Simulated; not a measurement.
CdCO3 (R-3c, No. 167), treated with PBEsol (PAW).

Run with plane-wave cutoff 520 eV, 8×8×8 k mesh, Fermi–Dirac smearing 0.01 eV, scalar-relativistic PAW data made under PBE.

Cell (relaxed at this level):

```cif
data_C6Cd6O18
_chemical_formula_sum 'Cd6 O18 C6'
_space_group_name_H-M_alt 'R-3c :H'
_space_group_IT_number 167
_space_group_name_Hall '-R 3 2"c'
_cell_length_a 4.94195
_cell_length_b 4.94195
_cell_length_c 16.18536
_cell_angle_alpha 90.000
_cell_angle_beta 90.000
_cell_angle_gamma 120.000
loop_
_atom_site_label
_atom_site_type_symbol
_atom_site_symmetry_multiplicity
_atom_site_Wyckoff_symbol
_atom_site_fract_x
_atom_site_fract_y
_atom_site_fract_z
_atom_site_occupancy
Cd1 Cd 6 b 0.00000 0.00000 0.00000 1
O1 O 18 e 0.26104 0.26104 0.25000 1
C1 C 6 a 0.00000 0.00000 0.25000 1
```
(The calculation used a cell of 10 atoms; values per cell refer to that cell.)

Task: Give the computed band gap and smallest direct gap on the k points sampled.

Result: 
band gap: 2.80 eV
smallest direct gap on the k points sampled: 3.73 eV

Spin–orbit coupling is not included.

Static lattice: no zero-point or thermal effects.

It cost roughly 60 core-seconds of CPU time.

The program is a first-principles code.
